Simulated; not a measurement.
BN (F-43m), the program with PBEsol, rigid bands: N_v = 8.85e19 cm⁻³ at 300 K and a hole conductivity mass of 0.690 mₑ.

### Question
For 1e17 holes per cm³ at 300 K, place the Fermi level, estimate the Seebeck coefficient of a parabolic band with constant τ, and give mobility and conductivity for τ = 50 fs.

### Answer
The level lies k_BT ln(N_v/p) = 0.175 eV above the valence-band maximum. S ≈ +(k_B/e)[ln(N_v/p) + 5/2] = 800 μV/K, against 795 μV/K from the full bands (mean over directions). μ = eτ/m = 127 cm²/(V·s) and σ = peμ = 2.04 S/cm. τ is assumed, not computed.

Band transport and this doping are assumed; polarons and phonon drag are left out. Spin-orbit coupling is left out.
